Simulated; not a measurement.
Consider a (001) superlattice of 4 unit cells of CsPbCl3 and 4 of CsPbBr3 (both in the cubic perovskite type), in-plane lattice that of CsPbBr3; the cell holds Cs8Cl12Pb8Br12 (CsPbCl3 and CsPbBr3 held in this type, which need not be the stable form; untilted, as the cell's symmetry holds it, where a distortion can lie lower). Offsets are the edge of CsPbBr3 less that of CsPbCl3.

Methods: PBE (plane waves to 420 eV, PAW); HSE06 (plane waves to 420 eV, PAW). Geometries and values that name no level are of the first. No spin–orbit coupling; in lead halide perovskites it strongly lowers the conduction edge (Pb 6p), so gaps with it are much smaller at the same level, and a small conduction offset can change. The superlattice's k-point mesh is 4×4×1, Fermi–Dirac width 0.01 eV. HSE06 ran on meshes of its own (4×4×4); its edges and gaps are taken over the mesh and over extra points off it, mostly where PBE has its edges.

Question: Predict its period, gap and band alignment.

Answer: 
* **period**: 46.64 Å
* **in-plane lattice vector**: 6.000 Å
* **strain of bulk CsPbCl3 held on this lattice, in plane and along the normal**: +4.65 %, then -1.31 %
* **PBE gap of the superlattice over the mesh and listed points off it**: 1.88 eV
* **valence offset, CsPbBr3 less CsPbCl3 (PBE)**: +0.48 eV
* **conduction offset, CsPbBr3 less CsPbCl3 (PBE)**: -0.04 eV
* **valence offset, CsPbBr3 less CsPbCl3 (HSE06 edges on the PBE line-up)**: +0.56 eV
* **conduction offset, CsPbBr3 less CsPbCl3 (HSE06 edges on the PBE line-up)**: -0.10 eV
* **alignment (HSE06 edges on the PBE line-up)**: type I (straddling)
